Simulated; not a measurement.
**PbTiO3 with two functionals, pressure 60 GPa**

Take PbTiO$_{3}$ in the cubic perovskite structure (space group Pm-3m, No. 221; a = 3.967 Å) as the base.

(Cell as relaxed with PBE.)

Levels (PAW, earlier PAW set): PBE (420 eV, without spin-orbit coupling); r2SCAN (500 eV, spin-orbit coupling left out).

Each level relaxes its own structure.

```json
[
 {"base": "volume per atom", "PBE": "12.48 Å³", "r2SCAN": "12.19 Å³"},
 {"base": "lattice parameter a", "PBE": "3.967 Å", "r2SCAN": "3.936 Å"},
 {"base": "band gap", "PBE": "1.66 eV", "r2SCAN": "1.93 eV"}
]
```

Perturbation: a hydrostatic pressure of 60 GPa.

| quantity | PBE | r2SCAN |
|---|---|---|
| shift of the gap caused by the change | -0.46 eV | [?] |
| band gap | 1.20 eV | [?] |
| shortest interatomic distance | 1.846 Å | [?] |

Q: Predict the r2SCAN column.

A: 
- shift of the gap caused by the change, r2SCAN: -0.47 eV
- band gap, r2SCAN: 1.46 eV
- shortest interatomic distance, r2SCAN: 1.840 Å

PBE's band gap lies 0.26 eV below r2SCAN's; PBE's shortest interatomic distance lies 0.006 Å above r2SCAN's (0.3 %). Neither level is exact; r2SCAN is the comparison here, not a measurement.

With Pb present, leaving out spin-orbit coupling can change the band edges. Load acts through the strain it causes; cell and atoms are relaxed under it. Stability against distortions was not tested. Competing high-pressure phases were not computed. All final runs are without spin polarisation. Many cubic perovskites are stable only at high temperature; tilts and polar distortions were not tested. This is not the structure that PbTiO3 has at room temperature and ambient pressure.
